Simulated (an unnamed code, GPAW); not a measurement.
## One structure in several programs: MnFe2N2 (P-3m1, 5 atoms in the cell)

Self-consistent single point.

```
Mn(FeN)2
1.0
    2.93582     0.00000     0.00000
   -1.46791     2.54249     0.00000
    0.00000     0.00000     6.38501
Mn Fe N
1 2 2
Direct
  0.00000   0.00000   0.50000
  0.66667   0.33333   0.16720
  0.33333   0.66667   0.83280
  0.66667   0.33333   0.70681
  0.33333   0.66667   0.29319
```
Moments meant for the start (each program seeds them in its own way; μB, in the order of the atoms Mn Fe Fe N N): 4.0 0.0 0.0 0.0 0.0.

Shared settings, as the unnamed code writes them: kpoints.mp_grid.grid = 8 8 4; scf.occupations.method = fermi_dirac; scf.occupations.width = 0.1 eV. Potentials and cutoffs stand in the table.

```json
[
 {"code": "unnamed code", "model": "PBEsol, PAW files made with PBE", "largest force (eV/Å)": "0.758", "size of the net moment (μB/atom)": "0.56", "cutoff": "420 eV"},
 {"code": "GPAW", "model": "PBEsol, GPAW PAW datasets PBEsol (made by gpaw-setup)", "largest force (eV/Å)": "0.449", "size of the net moment (μB/atom)": "0.56", "cutoff": "950 eV"}
]
```

Size of the force on each atom (eV/Å): Sizes of forces hide their directions.

| code | Mn1 | Fe2 | Fe3 | N4 | N5 |
|---|---|---|---|---|---|
| unnamed code | 0.000 | 0.758 | 0.758 | 0.322 | 0.322 |
| GPAW | 0.000 | 0.449 | 0.449 | 0.091 | 0.091 |

Both runs end with the moment mostly on Mn and only about 0.1 μB on each Fe. The Fe atoms started without moments, and states with larger Fe moments, parallel or antiparallel to Mn, weren't tried, so this need not be the ground state.

The potentials differ too: the unnamed code's run treats 57 electrons per cell and GPAW's 41, with more of them frozen in the cores. The gap in the forces therefore can't be put down to the programs alone.

The spread over the programs that give each value: largest force within 0.309 eV/Å; size of the net moment within 0.01 μB/atom.

The starting cell comes from a database of computed structures (which also holds hypothetical and non-ambient phases and stackings), without a prior relaxation at this level. Its lattice was rescaled by a random factor within 2.5 % of one.

Keys are those of the unnamed code.
